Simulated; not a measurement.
Given:

```
CdS
1.0
    0.00000     2.85064     2.85064
    2.96355    -0.11291     2.96355
    2.96355     2.96355    -0.11291
S Cd
1 1
Direct
  0.75781   0.74219   0.74219
  0.99219   0.00781   0.00781
```

No spin polarisation.

All numbers come from PBE/PAW, scalar-relativistic without spin-orbit coupling, earlier PAW set. Settings: 10×10×10 k-points, 0.05 eV Fermi–Dirac smearing.

**Question.** What band gap does the calculation give?

**Answer.** 0.85 eV.

**Question.** Estimate the valence-band top at Γ (three highest levels, from the VBM).

**Answer.** 0.00, -0.18, -0.28 eV.

**Question.** What pressure (mean of the normal stresses, compression positive) does the calculation give?

**Answer.** -0.05 GPa.

The cells carry an imposed strain or load. Whether these cells are dynamically stable was not tested. The cell was made from CdS in the zinc blende structure (space group F-43m, No. 216) by this change: tensor shear ε_yz = −3.81 %.
